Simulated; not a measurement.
Cell and atoms of amorphous Si$_{20}$P$_{2}$O$_{45}$:

```
CELL_PARAMETERS angstrom
      9.88015     0.00000     0.00000
      0.00000     9.88015     0.00000
      0.00000     0.00000     9.88015
ATOMIC_POSITIONS crystal
  Si 0.68936 0.73256 0.52187
  Si 0.63984 0.26548 0.94971
  Si 0.95167 0.26801 0.24334
  Si 0.32606 0.09628 0.69795
  Si 0.47968 0.98324 0.92699
  Si 0.16746 0.64889 0.57414
  Si 0.72532 0.34337 0.73962
  Si 0.13147 0.25930 0.85375
  Si 0.66048 0.33788 0.27102
  Si 0.31258 0.95778 0.20708
  Si 0.52475 0.25887 0.52974
  Si 0.44680 0.55096 0.60374
  Si 0.63477 0.65056 0.23621
  Si 0.03780 0.10564 0.63930
  Si 0.99033 0.40236 0.63285
  Si 0.96780 0.85967 0.47502
  Si 0.10499 0.46823 0.06574
  Si 0.33038 0.67085 0.13080
  Si 0.71443 0.78808 0.83116
  Si 0.84708 0.66725 0.99388
  P  0.28437 0.61931 0.84811
  P  0.03516 0.04415 0.23193
  O  0.43489 0.39232 0.57235
  O  0.28618 0.79291 0.22736
  O  0.59184 0.38318 0.83691
  O  0.28479 0.22052 0.80250
  O  0.19281 0.05852 0.60747
  O  0.11022 0.78418 0.50374
  O  0.86130 0.81870 0.91452
  O  0.40229 0.96587 0.06791
  O  0.34239 0.04508 0.33178
  O  0.11643 0.30485 0.01120
  O  0.06833 0.17040 0.32534
  O  0.31514 0.72222 0.96361
  O  0.83692 0.44846 0.67535
  O  0.18039 0.67950 0.74288
  O  0.62535 0.75682 0.36744
  O  0.99055 0.24982 0.56658
  O  0.67189 0.26360 0.60559
  O  0.14831 0.99413 0.14110
  O  0.49252 0.64345 0.15081
  O  0.64485 0.31013 0.10804
  O  0.72626 0.62558 0.88033
  O  0.03512 0.13035 0.80422
  O  0.55076 0.26103 0.36648
  O  0.98637 0.57805 0.00315
  O  0.37919 0.97308 0.79486
  O  0.69130 0.81733 0.66769
  O  0.92463 0.12183 0.14619
  O  0.97359 0.92543 0.31766
  O  0.44616 0.13105 0.59243
  O  0.94107 0.98453 0.57942
  O  0.65397 0.49938 0.29956
  O  0.32217 0.62408 0.52247
  O  0.00705 0.41268 0.19884
  O  0.85172 0.74330 0.48334
  O  0.22478 0.54611 0.15809
  O  0.80963 0.28578 0.32083
  O  0.78731 0.24914 0.86680
  O  0.41707 0.59236 0.76603
  O  0.23472 0.49382 0.91807
  O  0.76801 0.68219 0.14139
  O  0.59964 0.60013 0.57015
  O  0.07641 0.38934 0.76876
  O  0.55199 0.13055 0.93205
  O  0.59409 0.86652 0.90947
  O  0.06512 0.52208 0.54502
```

Methods: PBE; HSE06. Neutral PBE cell, which sets geometry, pressure and energy: sampling: a 2×2×2 Γ-centred mesh; Fermi-Dirac width 0.02 eV; no spin polarisation. Exact exchange is cut at the faces of this 10 Å cell, which leaves hybrid gaps a finite-size error.

The cell was made by melting and quenching with the CHGNet potential and then relaxed with DFT. O atoms were pushed apart under 1.9 Å during the dynamics, to hinder bonds among them. It is a model cell: composition and starting density were chosen by hand, and all elements were melted together. No dispersion term was used. Its density started from a set value of 2.26 and ended at 2.31 g/cm³. The quench (nominally 1100 K/ps over its main leg) was far faster than any real one, so the model tends to hold more defects than a real film. Values belong to this one cell and scatter from quench to quench. The volume was free in the relaxation, at fixed shape.

Task: Give the pressure, the energy against reference phases and the spacing of the highest filled and lowest empty levels.

Result: 
The pressure on a 2×2×2 Γ-centred mesh is 0.01 GPa. The largest force and stress component on that mesh (the relaxation ran on the zone centre alone) is 0.02 eV/Å and 1.3 GPa and the energy relative to alpha cristobalite + P2O5 (Fdd2) (lowest mix at this level among the phases computed, not always the ambient ones) is 0.171 eV/atom. The level gap on a 2×2×2 Γ-centred mesh (PBE) is 2.87 eV, the level gap at the zone centre (PBE) is 2.86 eV and the level gap at the zone centre (HSE06) is 4.50 eV. The distance between the nearest levels spread over more than a fifth of the atoms or a third of the atoms of their main element (six at least) (PBE, zone centre) comes out as 4.93 eV.

Task: At PBE and the zone centre, how localised are the states just below and above the Fermi level (participation number: the atoms over which a state spreads)?

Result: The highest filled state is spread over 1.4 atoms' worth, largest on O31, with weights by element (charge in smoothed Voronoi cells) O 0.92, Si 0.08, P 0.00. The lowest empty state is spread over 47.5 atoms' worth, largest on Si1, with weights by element (charge in smoothed Voronoi cells) O 0.66, Si 0.31, P 0.03.

At PBE the levels at the filled edge of the gap are localised (band-tail or defect states), and the nearest spread-out levels lie 4.9 eV apart at the zone centre.

Cut-offs for bonds: Si-Si 2.60 Å, Si-P 2.55 Å, Si-O 2.08 Å, P-P 2.50 Å, P-O 2.08 Å, O-O 1.58 Å. Two cations that share two anions don't count as bonded, nor two that share one unless they lie closer than Si-Si 2.38 Å, Si-P 2.33 Å, P-P 2.29 Å.

Added carriers, by PBE on the zone centre alone. Charged cells keep the cell fixed and stand in a uniform background, with no image correction, at a width of 0.01 eV; where the count is odd the moment is locked at 1 μB, unless the neutral cell bore moments. Each starts from the undistorted neutral geometry alone. PBE's self-interaction favours spread-out carriers, so it can miss traps that a hybrid finds.

Task: What happens at PBE when the cell takes an extra electron and the atoms relax?

Result: Relaxation lowers the charged cell by 0.54 eV. The largest moves are Si1 0.53 Å, O63 0.34 Å, O56 0.30 Å, O48 0.30 Å. The level that holds the added charge spreads over 3.1 atoms' worth, most on Si1 (weight 0.54): a localised (trapped) carrier, which neighbours of that atom can share. No bond crosses its cut-off with a change of over 0.15 Å. Made neutral again at that geometry, the cell lies +1.77 eV from the neutral start (a closed shell was imposed there, with levels 0.32 eV apart, so this is an upper bound).

Task: What happens at PBE when the cell takes a hole and the atoms relax?

Result: Relaxation lowers the charged cell by 0.46 eV. The largest moves are O31 0.30 Å, Si10 0.22 Å, O30 0.18 Å, O51 0.12 Å. The level that was emptied spreads over 1.7 atoms' worth, most on O31 (weight 0.77): a localised (trapped) carrier, which neighbours of that atom can share. No bond crosses its cut-off with a change of over 0.15 Å. Made neutral again at that geometry, the cell lies +0.81 eV from the neutral start.
